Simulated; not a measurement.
Levels about the gap of amorphous gallium oxide (Ga$_{30}$O$_{45}$) (75 atoms in a cell of 961 Å³, 4.86 g/cm³; zone centre alone, so wide bands show as single levels with stretches between that a denser mesh fills), at the geometry that PBE relaxed, where it gives -1.9 GPa on a denser mesh. The participation number counts the atoms over which a state spreads; weights are charges in smoothed Voronoi cells. The levels come from a single point, so bond lengths are those of that geometry. Method of the levels: PBE, scalar-relativistic without spin-orbit coupling. Sampling: the zone centre alone; Fermi-Dirac width 0.02 eV; no spin polarisation. At PBE the levels at the filled edge of the gap are localised (band-tail or defect states), and the nearest spread-out levels lie 1.8 eV apart at the zone centre.

A CHGNet melt-quench gave the starting glass, which DFT then relaxed. O atoms were pushed apart under 1.9 Å during the dynamics, to hinder bonds among them. The hot cell started wider than the set density and was brought back towards it in steps. It is the lowest in DFT energy of 2 quenches. It is a model cell: composition and starting density were chosen by hand, and all elements were melted together. No dispersion term was used. Its density started from a set value of 4.86 and ended at 4.86 g/cm³. The simulated quench (nominally 88 K/ps over its main leg) is rapid and tends to freeze in more defects than a deposited or slowly cooled glass has. One small periodic cell is one sample of the glass; other quenches scatter about these values. The volume was held where the preparation left it and the shape relaxed, at a PBE pressure of -1.9 GPa (tension). Stress components on the final sampling reach 2.0 GPa.

| E - E(highest filled), eV | filling | participation number | largest on | weight O | weight Ga |
|---|---|---|---|---|---|
| -1.00 | filled | 16.2 | O, 3 neighbours | 0.94 | 0.06 |
| -0.97 | filled | 16.2 | O, 3 neighbours | 0.95 | 0.05 |
| -0.94 | filled | 9.3 | O, 3 neighbours | 0.95 | 0.05 |
| -0.90 | filled | 15.6 | O, 3 neighbours | 0.95 | 0.05 |
| -0.75 | filled | 6.2 | O, 3 neighbours | 0.95 | 0.05 |
| -0.43 | filled | 2.2 | O, 2 neighbours | 0.93 | 0.07 |
| 0.00 | filled | 2.4 | O, 2 neighbours | 0.95 | 0.05 |
| 0.93 | empty | 68.7 | Ga, 4 neighbours | 0.53 | 0.47 |
| 3.29 | empty | 34.3 | Ga, 4 neighbours | 0.55 | 0.45 |
| 3.32 | empty | 42.0 | Ga, 4 neighbours | 0.59 | 0.41 |
| 3.60 | empty | 41.8 | Ga, 4 neighbours | 0.58 | 0.42 |
| 3.72 | empty | 40.3 | Ga, 6 neighbours | 0.58 | 0.42 |
| 3.84 | empty | 39.8 | Ga, 5 neighbours | 0.58 | 0.42 |
| 3.87 | empty | 50.7 | Ga, 4 neighbours | 0.57 | 0.43 |

Most localised among these is the filled level at -0.43 eV, on a O atom, which has 2 neighbours (Ga 1.79 Å, Ga 1.93 Å).
